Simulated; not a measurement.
Results of r²SCAN-D4 (PAW) for CrCl2 (Pnnm, No. 58).

Run with plane-wave cutoff 500 eV, 6×6×12 k mesh (along the axes of the cell as run), gaussian smearing 0.02 eV, ferromagnetic order (Cr moments parallel), scalar-relativistic PAW data made under PBE.

Cell (relaxed at this level):

```
CELL_PARAMETERS angstrom
      5.92920     0.00000     0.00000
      0.00000     6.55398     0.00000
      0.00000     0.00000     3.48390
ATOMIC_POSITIONS crystal
  Cr 0.50000 0.50000 0.50000
  Cr 0.00000 0.00000 0.00000
  Cl 0.77528 0.14312 0.50000
  Cl 0.22472 0.85688 0.50000
  Cl 0.27528 0.35688 0.00000
  Cl 0.72472 0.64312 0.00000
```

Task: What does this level give for the band gap?

Result: 
- band gap = 0.91 eV (on the SCF k mesh)

Note: the ferromagnetic order was assumed, not searched for or taken from measurement. CrCl2 orders antiferromagnetically at low temperature, and the gap can differ in that order.

Computed values are for the static lattice.
